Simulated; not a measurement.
The structure below was relaxed with PBE (PAW; 420 eV plane waves; no spin-orbit coupling), earlier PAW set.

```
CELL_PARAMETERS angstrom
      4.25695     0.00000     0.00000
     -2.12847     3.68662     0.00000
      0.00000     0.00000     6.86487
ATOMIC_POSITIONS crystal
  Mg 0.66667 0.33333 0.00205
  Mg 0.33333 0.66667 0.50205
  Se 0.66667 0.33333 0.62315
  Se 0.33333 0.66667 0.12315
```

Q: Find the space group and the Wyckoff positions.

A: Space group P6₃mc (No. 186); a = b = 4.2569 Å, c = 6.8649 Å, α = β = 90.00°, γ = 120.00°

```json
[
 {"atom": "Mg", "site": "2b", "symmetry": "3m.", "x": "0.6667", "y": "0.3333", "z": "0.0021"},
 {"atom": "Se", "site": "2b", "symmetry": "3m.", "x": "0.3333", "y": "0.6667", "z": "0.1231"}
]
```

Q: Describe the coordination.

A: The crystal has 4 atoms in its conventional cell. Conventional cell: a = 4.2569 Å, b = 4.2569 Å, c = 6.8649 Å, α = 90.00°, β = 90.00°, γ = 120.00°. Mg has 4 Se at 2.595–2.601 Å (tetrahedral). Se is surrounded by 4 Mg at 2.595–2.601 Å (tetrahedral). (Neighbours: up to the widest gap in distance over summed covalent radii, below 1.35, at either atom; cation-cation and far metal-metal contacts left out.)

Stability against distortions was not tested. The cell was made from MgTe by this change: Te → Se; the result is a model cell, its experimental status unchecked. This is not the structure that MgSe has at room temperature and ambient pressure.
